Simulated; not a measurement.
Take Ti in the hcp (Mg type) structure (space group P6_3/mmc, No. 194; a = 2.902 Å, c = 4.593 Å; relaxed with 0.1 eV smearing) as the base. Axes: x lies along a and z along c of the hexagonal cell.

Calculations: plane-wave PAW DFT at the PBEsol level (unnamed code 420 eV), no spin-orbit coupling.

For the base:

Shortest interatomic distance: 2.843 Å
Pressure: 0.0 GPa

It is then changed as follows: a pure shear with ε_xz = ε_zx = 0.0029; the atoms relax in the strained cell.

Problem. How does this affect the energy relative to the base, shortest interatomic distance and pressure?

Solution. The energy hardly moves; the shortest interatomic distance decreases by 0.007 Å (2.843 Å → 2.836 Å); the pressure (mean of the normal stresses, compression positive) is still 0.0 GPa.

No phonon test of stability was made. The final runs are not spin-polarised.
